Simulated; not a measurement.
Relaxation of the atoms of CoPt (P4/mmm, 2 atoms in the cell) at several settings

```xyz
2
Lattice="2.6712 0.0000 0.0000 0.0000 2.6712 0.0000 0.0000 0.0000 3.7159" Properties=species:S:1:pos:R:3 pbc="T T T"
Co     0.0000     0.0000     0.0000
Pt     1.3356     1.3356     1.8580
```
Moments meant for the start (each program seeds them in its own way; μB, in the order of the atoms Co Pt): 3.0 1.0.

Base: PBE. Its settings: basis.ecutwfc = 420 eV; kpoints.mp_grid.grid = 8 8 6; hamiltonian.xc = pbe; hamiltonian.pseudopotentials = {kind: paw}, with the files named one by one; magnetization.spin_polarized = true; scf.occupations.method = methfessel_paxton; scf.occupations.width = 0.1 eV. Starting volume 13.26 Å³ per atom.

Each line gives the change from the base single point and the result:

- atoms moved at random; scf.convergence.dr2_threshold: default (1e-07 eV) → 0.001 eV; relax: default → atoms; relax.f_tol: default → 0.03 eV/Å: pressure 4.92 GPa; largest force (vector length) 0.001 eV/Å; relaxation steps 3; free energy against the base single point 0.0 meV/atom.
- atoms moved at random; relax: default → atoms; relax.f_tol: default → 0.005 eV/Å: pressure 4.91 GPa; largest force (vector length) 0.001 eV/Å; relaxation steps 4; free energy against the base single point 0.0 meV/atom.
- atoms moved at random; relax: default → atoms; relax.f_tol: default → 0.1 eV/Å: pressure 4.94 GPa; largest force (vector length) 0.089 eV/Å; relaxation steps 2; free energy against the base single point 0.5 meV/atom.

The starting cell comes from a database of computed structures (which also holds hypothetical and non-ambient phases and stackings), without a prior relaxation at this level. Its lattice was rescaled by a random factor within 2.5 % of one. The magnetic order is the one reached from the typed start; others were not searched systematically. The program's pressure includes its estimate of the finite-basis (Pulay) stress.

Keys are those of the program.
